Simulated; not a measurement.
**YOF: response to strain**

The parent structure is YOF (space group P4/nmm, No. 129; a = 3.811 Å, c = 5.421 Å; a cell from a computed database, its experimental status unchecked). Axes: x, y, z lie along a, b, c of the conventional cell.

Strains are applied to the cell and any free atomic positions relax.

Levels (PAW): PBEsol (420 eV, no spin-orbit coupling); HSE06 (420 eV, spin-orbit coupling left out).

Band gaps by level, all at the geometries relaxed with PBEsol:

| case | PBEsol | HSE06 |
|---|---|---|
| base | 5.03 eV | 6.75 eV |
| isotropic strain +2.31 % | 4.80 eV | 6.48 eV |
| uniaxial strain ε_zz = +1.31 % | 4.99 eV | … |
| tensor shear ε_yz = +2.87 % | 5.05 eV | … |

Problem. Complete the table.

Solution. 
- uniaxial strain ε_zz = +1.31 %, HSE06: 6.70 eV
- tensor shear ε_yz = +2.87 %, HSE06: 6.77 eV

Single points use the geometry relaxed with PBEsol. HSE06 gaps are upper bounds (no full band path). Whether these cells are dynamically stable was not tested.
